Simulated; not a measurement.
**Worked sum: energy of configuration A over configuration B**

Subject: the energy of configuration A over configuration B. The value is E(A) − E(B).

A: a slab of Al (fcc, Fm-3m) cut along (111), 38 atoms, hexagonal cell of 8.45 Å (61.8 Å²), symmetry P3m1 within 0.02 Å, 9.0 Å thick under 17 Å of vacuum, in-plane vectors held at the crystal's; planes from bottom to top: Al9 × 4 | O × 2, its two faces unlike (dipole correction applied); added, foreign or displaced atoms, above the top plane: O2 bound through O to 3 Al at 1.87 Å; spin state with PBE: no moments.

B: a slab of Al (fcc, Fm-3m) cut along (111), 38 atoms, hexagonal cell of 8.45 Å (61.8 Å²), symmetry Cm within 0.02 Å, 7.8 Å thick under 20 Å of vacuum, in-plane vectors held at the crystal's; planes from bottom to top: Al9 × 4 | O2; added, foreign or displaced atoms, above the top plane: two times O bound to 3 Al at 1.85–1.87 Å; spin state with PBE: no moments.

The program with PAW potentials; structures come from PBE+D3(BJ) relaxations, nuclei static, no net charge. The program runs with its default PAW set. Other levels take these structures. The lattices are those relaxed with PBE+D3(BJ), so at other levels the solids can be strained, which adds to the spread. Larger cells are relaxed from a start prepared with the learned potential CHGNet, on a coarser mesh till forces fall under 0.03 eV/Å, which some starts already meet. Cell A has symmetry P3m1 within 0.02 Å and got no random move, so less symmetric positions, which may lie lower, weren't tried. Cell B has symmetry Cm within 0.02 Å and got no random move, so less symmetric positions, which may lie lower, weren't tried.

Total energies of the cells in eV, at zero smearing width. They compare only within one column; the weights balance every element.

```tsv
cell	atoms	weight	r2SCAN+D4	RPBE
A: Al(111) slab with O2	38	+1	-20584.36407	-20584.63277
B: Al(111) slab with 2 O	38	−1	-20591.26019	-20591.02731
```

r2SCAN+D4: (-20584.36407) − (-20591.26019) = 6.896 eV.

RPBE: (-20584.63277) − (-20591.02731) = 6.395 eV.
